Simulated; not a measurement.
Starting structure for O2 on the 1x1 (10-10) surface of wurtzite GaN (cut with top plane Ga + N), one in a 2x1 cell, started at the site 'hollow Ga'.

Host crystal: wurtzite GaN, with a band gap (PBE, scalar-relativistic without spin-orbit coupling).

```
CELL_PARAMETERS angstrom
      6.43695     0.00000     0.00000
      0.00000     5.24310     0.00000
      0.00000     0.00000    28.50000
ATOMIC_POSITIONS crystal
  Ga 0.25000 0.02811 0.34683
  Ga 0.75000 0.02811 0.34683
  N  0.25000 0.37330 0.33765
  N  0.75000 0.37330 0.33765
  Ga 0.00000 0.49269 0.36591
  Ga 0.50000 0.49269 0.36591
  N  0.00000 0.86834 0.36879
  N  0.50000 0.86834 0.36879
  Ga 0.00000 0.00004 0.43656
  Ga 0.50000 0.00004 0.43656
  N  0.00000 0.37432 0.43473
  N  0.50000 0.37432 0.43473
  Ga 0.25000 0.49484 0.46645
  Ga 0.75000 0.49484 0.46645
  N  0.25000 0.87236 0.46737
  N  0.75000 0.87236 0.46737
  Ga 0.25000 0.99484 0.53355
  Ga 0.75000 0.99484 0.53355
  N  0.25000 0.37236 0.53263
  N  0.75000 0.37236 0.53263
  Ga 0.00000 0.50004 0.56344
  Ga 0.50000 0.50004 0.56344
  N  0.00000 0.87432 0.56527
  N  0.50000 0.87432 0.56527
  Ga 0.00000 0.99269 0.63409
  Ga 0.50000 0.99269 0.63409
  N  0.00000 0.36834 0.63121
  N  0.50000 0.36834 0.63121
  Ga 0.25000 0.52811 0.65317
  Ga 0.75000 0.52811 0.65317
  N  0.25000 0.87330 0.66235
  N  0.75000 0.87330 0.66235
  O  0.12500 0.12082 0.70727
  O  0.24152 0.12082 0.74235
```

Method: PBE with D3(BJ) dispersion (plane waves to 420 eV, PAW).

Model: 34-atom slab, 9.3 Å thick at the start under the adsorbate (thin: gaps and levels are the slab's own), 3x4x1 mesh, Fermi-Dirac 0.01 eV, dipole correction, 16 atoms held, the rest relaxed; no symmetry held; spin-polarised from one start with parallel moments (other orders not tried), no spin-orbit, no U. Held atoms (counted from 1): 1, 2, 3, 4, 5, 6, 7, 8, 9, 10, 11, 12, 13, 14, 15, 16.

Task: Which atoms move most when this structure relaxes, how far, and what energy is gained?

Result: the energy falls by 1.49 eV. The run ends with a moment of 2.0 μB a cell. At the end it is bonded to 2 Ga. In D3-corrected PBE it is, or lies within 0.03 eV of, the lowest of the starts that converged. Moves over a fifth of the largest (Å, atoms counted from 1):

```csv
atom,Δx,Δy,Δz
O34,2.31,1.54,-0.56
O33,1.74,1.55,0.43
```

Path of the relaxation:

```
step  E − E_final (eV)
----  ----------------
1                1.486
5                0.291
9                0.207
13               0.163
17               0.149
21               0.126
26               0.006
30               0.000
```
